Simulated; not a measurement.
Rock-salt CdSe (model structure) (like a known high-pressure phase): properties by level of theory

```
level (code)     lattice constant a (Å)  formation enthalpy (eV/atom)
---------------  ----------------------  ----------------------------
LDA                      5.564                        -0.466
PBE-D4                   5.658                        -0.505
rVV10                    5.772                        -0.483
```

The program's density-functional and Hartree–Fock values are scalar-relativistic unless marked +SOC, with PAW data made under PBE.

The computed numbers hold no vibrational or temperature effects.

A model structure was made by putting elements into a prototype or built by hand; it is no filed structure, need not be a known phase, and can be a saddle point held by its symmetry.

The program is a quantum-chemistry and plane-wave code.
